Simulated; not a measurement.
Ru (model structure, started from the fcc type, Fm-3m, No. 225, 1 atoms in the cell): properties by level of theory

```json
[
 {"level (code)": "LDA", "lattice parameter a (Å)": "3.746", "cohesive energy (eV/atom)": "8.66"},
 {"level (code)": "PBE", "lattice parameter a (Å)": "3.811", "cohesive energy (eV/atom)": "6.64"},
 {"level (code)": "r²SCAN+rVV10", "lattice parameter a (Å)": "3.775", "cohesive energy (eV/atom)": "6.57"}
]
```

The program's density-functional and Hartree–Fock values are scalar-relativistic unless marked +SOC, with PAW data made under PBE.

Free atoms are spin-polarised, in the lowest state found; at levels without +SOC their spin–orbit coupling is left out.

The computed numbers hold no vibrational or temperature effects.

A model structure was made by putting elements into a prototype or built by hand; it is no filed structure, need not be a known phase, and can be a saddle point held by its symmetry.

The program is a code for electronic structure.
